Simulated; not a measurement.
# Effect of ↑↓↑↓ start, q = (1/2, 1/2, 1/2), 12 atoms on FeP2

The parent structure is FeP₂ (space group Pnnm, No. 58; a = 4.919 Å, b = 5.581 Å, c = 2.685 Å; non-magnetic; a cell from a computed database, its experimental status unchecked).

Perturbation: the moments start antiparallel in the pattern ↑↓↑↓ in a 12-atom cell (cell doubled with q = (1/2, 1/2, 1/2) in the reciprocal basis of the base), and the cell is relaxed again.

Level of theory: PBEsol (PAW, scalar-relativistic without spin-orbit coupling). Γ-centred 7×6×12 mesh, Fermi–Dirac width 0.05 eV.

```json
[
 {"quantity": "space group (of the atoms, moments ignored)", "base": "Pnnm (No. 58)", "changed": "Pnnm (No. 58)", "shift": "–"},
 {"quantity": "shortest interatomic distance", "base": "2.214 Å", "changed": "2.214 Å", "shift": "0.000 Å"},
 {"quantity": "energy relative to the base (σ→0)", "base": "0 meV/atom", "changed": "0 meV/atom", "shift": "0 meV/atom"},
 {"quantity": "band gap", "base": "0.41 eV", "changed": "0.41 eV", "shift": "0.00 eV"},
 {"quantity": "gap character (in this cell's own zone, which can be folded)", "base": "indirect, Γ → Γ–Z (53 % along)", "changed": "indirect, Γ → Γ–Z (53 % along)", "shift": "–"}
]
```

Final structure:

```
CELL_PARAMETERS angstrom
      4.91893     0.00000     0.00000
      0.00000     5.58076     0.00000
      0.00000     0.00000     2.68474
ATOMIC_POSITIONS crystal
  Fe 0.50000 0.50000 0.50000
  Fe 0.00000 0.00000 0.00000
  P  0.32855 0.13321 0.50000
  P  0.67145 0.86679 0.50000
  P  0.82855 0.36679 0.00000
  P  0.17145 0.63321 0.00000
```

Stability against distortions was not tested. Seeded moments were not kept for ↑↓↑↓ start, q = (1/2, 1/2, 1/2), 12 atoms and the base. All final runs are without spin polarisation.
